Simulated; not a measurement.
Be, response to strain

The parent structure is Be in the hcp (Mg type) structure (space group P6_3/mmc, No. 194; a = 2.263 Å, c = 3.566 Å; relaxed with 0.1 eV smearing). Axes: x lies along a and z along c of the hexagonal cell.

Strains are applied to the cell and any free atomic positions relax; under biaxial strain the out-of-plane vector relaxes too.

Computed with DFT with PBE, PAW potentials and a 420 eV plane-wave cutoff, no spin-orbit coupling.

Notes on the quantities. pressure: mean of the normal stresses, compression positive.

```csv
variant,pressure,volume per atom
base,0.0 GPa,7.91 Å³
"biaxial strain −0.51 %, plane normal [001], relaxed out of plane",1.2 GPa,___
"biaxial strain +2.38 %, plane normal [001], relaxed out of plane",-4.8 GPa,8.27 Å³
isotropic strain −5.21 %,25.8 GPa,6.73 Å³
isotropic strain +2.77 %,___,8.58 Å³
uniaxial strain ε_yy = −1.75 %,2.2 GPa,7.77 Å³
uniaxial strain ε_zz = −0.83 %,1.1 GPa,7.84 Å³
tensor shear ε_xy = −0.44 %,0.0 GPa,7.91 Å³
tensor shear ε_yz = +0.68 %,0.0 GPa,7.91 Å³
tensor shear ε_xy = −0.46 %,0.0 GPa,7.91 Å³
```

Complete the table.


- biaxial strain −0.51 %, plane normal [001], relaxed out of plane, volume per atom: 7.83 Å³
- isotropic strain +2.77 %, pressure: -8.8 GPa

Whether these cells are dynamically stable was not tested.
